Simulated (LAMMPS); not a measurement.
An MD run on a melt made from Cu (fcc) with 50 % of Cu sites Ni, 4000 atoms, at 1770 K and 0 GPa, brought to that temperature within a few picoseconds.

All values are model results, not measurements: classical MD, pair style eam/alloy, file CuNi.eam.alloy (LAMMPS).

### Question
Give the state found, the most common Ni-Cu-Ni angle, the shear viscosity (Green-Kubo) as this potential yields it.

### Answer
state found: liquid; most common Ni-Cu-Ni angle: at the 3° bin centred on 52.5°, after smoothing over three bins (mean of all 95°); shear viscosity (Green-Kubo): 3.2 ± 0.3 mPa s.

Caution: a run this short can hold a crystal over, or a liquid under, the potential's own melting point, which these runs don't give.
